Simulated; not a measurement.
## A computed series for hypothetical NiAs type SbAs: element substitutions

Start from SbAs in the NiAs type structure (space group P6_3/mmc, No. 194; a = 3.9424 Å, c = 7.3008 Å; As on the octahedral Ni sites, Sb on the trigonal-prismatic As sites of the prototype; a hypothetical phase, not in the database extracts checked).

Each row replaces one element on all its sites; cell and atoms are relaxed.

Method: r2SCAN, spin-orbit coupling left out.

```tsv
case	c/a ratio	shortest interatomic distance
base	1.852	291.8 pm
As → Bi	1.766	320.0 pm
Sb → Ga	1.626	270.3 pm
Sb → Bi	1.800	301.1 pm
Sb → Te	1.871	297.2 pm
```

Stability against distortions was not tested. As relaxed here, BiSb, GaAs, BiAs and TeAs are hypothetical phases, not in the database extracts checked. The final runs are not spin-polarised.
